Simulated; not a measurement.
Take PbTiO3 (space group P4mm, No. 99; a = 3.860 Å, c = 4.260 Å) as the base.

One thing is altered: cell and atoms relaxed at a pressure of 4.2 GPa.

Levels (PAW): PBEsol (420 eV, spin-orbit coupling left out); r2SCAN (500 eV, spin-orbit coupling left out); HSE06 (420 eV, no SOC).

At the geometry relaxed with PBEsol, these levels gave the following band gaps, in shuffled order: (a) 2.77 eV, (b) 1.59 eV, (c) 1.93 eV.

Q: Match each gap to its level.

A: (a) HSE06; (b) PBEsol; (c) r2SCAN.

Single points use the geometry relaxed with PBEsol. The hybrid gap comes from the SCF mesh plus the semilocal run's edge points and a few special points and is an upper bound. With Pb present, leaving out spin-orbit coupling can change the band edges. Load acts through the strain it causes; cell and atoms are relaxed under it. No phonon test of stability was made. All final runs are without spin polarisation.
